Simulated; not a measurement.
Start from TaAs (space group I4_1md, No. 109; a = 3.442 Å, c = 11.712 Å).

The other end (x = 1) is TaBi (space group I4_1md, No. 109; a hypothetical phase, not in the database extracts checked): 22.82 Å³/atom, gap zero; this end may not be an ambient phase.

Level of theory: DFT with r2SCAN, PAW potentials and a 500 eV plane-wave cutoff, no spin-orbit coupling.

The change: a fraction x = 0.75 of the As sites is given to Bi, ordered in a cell of 8 atoms (starting symmetry Cm) and fully relaxed.

Tabulated Pauling electronegativity and covalent radius: As 2.18, 1.19 Å; Bi 2.02, 1.48 Å.

Starting cell:

```xyz
8
Lattice="0.0000 3.6944 0.0000 -1.8472 -1.8472 6.2858 7.3889 0.0000 0.0000" Properties=species:S:1:pos:R:3 pbc="T T T"
Ta     1.8472     1.8472     6.2767
Ta     5.5416     1.8472     6.2767
Ta     0.0000     1.8472     3.1338
Ta     3.6944     1.8472     3.1338
Bi     0.0000     0.0000     5.2389
As     3.6944     0.0000     5.2389
Bi     1.8472     0.0000     2.0960
Bi     5.5416     0.0000     2.0960
```

Q: Predict the new deviation of the volume from the linear.

A: The deviation of the volume from the linear (Vegard-type) interpolation amounts to +0.2 %.

Q: How does this affect the mean first-shell distances?

A: The mean first-shell distances comes out as As–Ta 2.629 Å (shortest distance in the end compound TaAs 2.609 Å, the next 2.619 Å), Bi–Ta 2.884 Å (shortest distance in the end compound TaBi 2.863 Å, the next 2.876 Å).

These are small ordered cells, not random alloys; other orderings at the same x differ. With Bi and Ta present, leaving out spin-orbit coupling can change the band edges. Whether these cells are dynamically stable was not tested. The final runs are not spin-polarised.
